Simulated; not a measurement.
A 64-atom cell of H on the S site in zinc-blende ZnS, charge +1, off equilibrium (a step of a relaxation). Method: PBE, PAW (plane waves to 420 eV). 2×2×2 shifted k-points, no spin polarisation. The relaxation began from host sites, with small random moves. Other starts of this defect can end lower.

```
64
Lattice="10.887 0.000 0.000 0.000 0.000 -10.887 0.000 10.887 0.000" Properties=species:S:1:pos:R:3 pbc="T T T"
Zn    -0.009    -0.003    -0.013
Zn     0.160     2.835    -2.658
Zn     2.837     2.586     0.056
Zn     2.718    -0.025    -2.732
H      1.399     3.869    -1.916
S      1.375     1.391    -4.042
S      4.097     1.352    -1.385
S      4.057     4.050    -4.060
Zn    -0.258     5.683     0.238
Zn     0.011     8.184    -2.731
Zn     2.721     8.176    -0.015
Zn     2.677     5.359    -2.738
S      1.358     9.531    -1.361
S      1.347     6.766    -4.053
S      4.005     6.739    -1.377
S      4.079     9.515    -4.082
Zn     0.000     0.012    -5.422
Zn     0.009     2.715    -8.133
Zn     2.723     2.705    -5.455
Zn     2.729    -0.011    -8.165
S      1.359     4.075    -6.791
S      1.347     1.367    -9.534
S      4.082     1.357    -6.810
S      4.050     4.102    -9.549
Zn    -0.009     5.435    -5.442
Zn    -0.023     8.188    -8.135
Zn     2.714     8.144    -5.429
Zn     2.718     5.428    -8.135
S      1.363     9.532    -6.786
S      1.368     6.816    -9.502
S      4.074     6.796    -6.798
S      4.077     9.514    -9.535
Zn     5.450    -0.013     0.009
Zn     5.468     2.719    -2.729
Zn     8.155     2.708    -0.020
Zn     8.197     0.028    -2.709
S      6.802     4.084    -1.359
S      6.813     1.358    -4.076
S      9.613     1.448    -1.374
S      9.578     4.076    -4.022
Zn     5.442     5.439    -0.012
Zn     5.419     8.139    -2.721
Zn     8.136     8.191     0.018
Zn     8.151     5.425    -2.732
S      6.799     9.530    -1.376
S      6.798     6.793    -4.072
S      9.509     6.832    -1.383
S      9.528     9.531    -4.074
Zn     5.447    -0.005    -5.439
Zn     5.442     2.710    -8.167
Zn     8.186     2.727    -5.418
Zn     8.160     0.002    -8.154
S      6.799     4.070    -6.786
S      6.811     1.365    -9.533
S      9.531     1.368    -6.795
S      9.518     4.060    -9.510
Zn     5.435     5.439    -5.430
Zn     5.440     8.161    -8.159
Zn     8.156     8.167    -5.434
Zn     8.134     5.457    -8.139
S      6.803     9.523    -6.806
S      6.793     6.796    -9.534
S      9.519     6.803    -6.792
S      9.524     9.538    -9.528
```

### Question
Which atoms (counted from 1) feel the largest forces, and how much energy is released by the end of this relaxation?

### Answer

| atom | Fx | Fy | Fz | size (eV/Å) |
|---|---|---|---|---|
| Zn3 | 0.13 | -0.14 | 0.37 | 0.41 |
| S6 | 0.00 | -0.23 | -0.23 | 0.32 |
Relaxation lowers the energy by 0.19 eV.
